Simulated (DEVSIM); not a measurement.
Structure: abrupt InP p-n junction, at 300 K.

```
layer (left to right)  material  thickness (μm)  Nd (cm⁻³)  Na (cm⁻³)  τn (s)  τp (s)
---------------------  --------  --------------  ---------  ---------  ------  ------
1                           InP            62.0          -     1.4e15  1.4e-9  1.4e-9
2                           InP            22.0     1.4e16          -  1.4e-9  1.4e-9
```

Left contact: ohmic. Right contact: ohmic. Voltage is applied to the left contact. Recombination: SRH at mid-gap, Auger. Mobility is μmin + (μ − μmin)/(1 + (N/Nref)^α).

This is a model device: material constants are rounded textbook-type values typed into the input, and sizes, dopings and lifetimes were drawn at random. Values at 300 K; Nc and Nv go as T^1.5, mobilities as T to minus their exponent, the gap by Varshni's rule with the affinity fixed.

| parameter | InP |
|---|---|
| gap (eV) | 1.344 |
| affinity (eV) | 4.38 |
| permittivity | 12.5 |
| Nc (cm⁻³) | 5.7e17 |
| Nv (cm⁻³) | 1.1e19 |
| μn (cm²/Vs) | 5200 |
| μp (cm²/Vs) | 170 |
| μn,min | 400 |
| μp,min | 10 |
| Nref,n | 3e17 |
| Nref,p | 4.9e17 |
| αn | 0.47 |
| αp | 0.62 |
| T exponent of μn | 2 |
| T exponent of μp | 2 |
| Cn (cm⁶/s) | 9e-31 |
| Cp (cm⁶/s) | 9e-31 |
| Varshni α (eV/K) | 0.000363 |
| Varshni β (K) | 162 |

Simulated with DEVSIM: 1D drift-diffusion, Boltzmann statistics, complete ionisation; no tunnelling, impact ionisation, image-force lowering or self-heating.

Base results: dark forward voltage at 1 A/cm² (V) 0.996; largest field in the device at zero bias (V/cm) 19000; potential step across the device at zero bias (V) 1.016.

Question: What follows from this one change: temperature 300 → 400 K?

Answer: dark forward voltage at 1 A/cm² 0.996 → 0.892 V; largest field in the device at zero bias 19000 → 17000 V/cm; potential step across the device at zero bias 1.016 → 0.845 V.

Question: What follows from this one change: minority lifetime in layer 1 1.4e-09 → 4.2e-08 s?

Answer: dark forward voltage at 1 A/cm² 0.996 → 0.970 V; largest field in the device at zero bias little changed (19000 V/cm); potential step across the device at zero bias little changed (1.016 V).

Question: What follows from this one change: doping Nd of layer 2 1.4e+16 → 1.4e+17 cm^-3?

Answer: dark forward voltage at 1 A/cm² little changed (0.996 V); largest field in the device at zero bias 19000 → 26000 V/cm; potential step across the device at zero bias 1.016 → 1.076 V.

Question: What follows from this one change: doping Na of layer 1 1.4e+15 → 4.2e+14 cm^-3?

Answer: dark forward voltage at 1 A/cm² 0.996 → 1.298 V; largest field in the device at zero bias 19000 → 11000 V/cm; potential step across the device at zero bias 1.016 → 0.985 V.

Question: What follows from this one change: constant mobility in place of the doping-dependent one?

Answer: dark forward voltage at 1 A/cm² 0.996 → 0.992 V; largest field in the device at zero bias little changed (19000 V/cm); potential step across the device at zero bias little changed (1.016 V).
